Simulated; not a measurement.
Start from Ta in the bcc (W type) structure (space group Im-3m, No. 229; a = 3.320 Å; relaxed with 0.1 eV smearing). Axes: x, y, z lie along the cube axes.

The values are results of PBE (plane waves to 420 eV, PAW, scalar-relativistic without spin-orbit coupling), not measurements.

For the base:

```
Quantity   Result
--------  -------
Pressure  0.0 GPa
```

It is then changed as follows: biaxial strain −1.50 %, plane normal [001], relaxed out of plane (Cartesian); in-plane vectors clamped, the third vector and the atoms free.

### Question
Estimate the effect on the energy relative to the base.

### Answer
The energy rises by 6.1 meV/atom.

### Question
How does this affect the pressure?

### Answer
The pressure (mean of the normal stresses, compression positive) goes from zero to 2.4 GPa.

No phonon test of stability was made. The final runs are not spin-polarised.

The program is a code for electronic structure.
